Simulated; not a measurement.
Data:

```xyz
8
Lattice="3.6735 0.0000 0.0000 0.0000 3.6735 0.0000 0.0000 0.0000 22.7927" Properties=species:S:1:pos:R:3 pbc="T T T"
O      0.9184    -0.9184     7.5987
Sr     2.7551     0.9184     7.5368
O      2.7551    -2.7551    10.0594
Sr     4.5919    -0.9184    10.0950
O      4.5919    -4.5919    12.7333
Sr     6.4286    -2.7551    12.6977
O      6.4286    -6.4286    15.1940
Sr     8.2654    -4.5919    15.2559
```

No spin polarisation.

Calculations: PBE, without spin-orbit coupling, earlier PAW set. Settings: 9×9×1 k-points, 0.05 eV Fermi–Dirac smearing. The cell is a slab with vacuum along z.

Question: What is the computed valence-band top at Γ (three highest levels, from the VBM)?

Answer: 0.00, 0.00, -0.02 eV.

Question: Predict the band gap.

Answer: 2.42 eV.

Question: Predict the gap character.

Answer: Direct at Γ.

No phonon test of stability was made. The cell was made from SrO in the rock salt structure (space group Fm-3m, No. 225) by this change: a free-standing slab of 4 layers (8 atoms, 2 a layer) is cut normal to the z axis, with 15 Å of vacuum and the in-plane cell held at bulk.
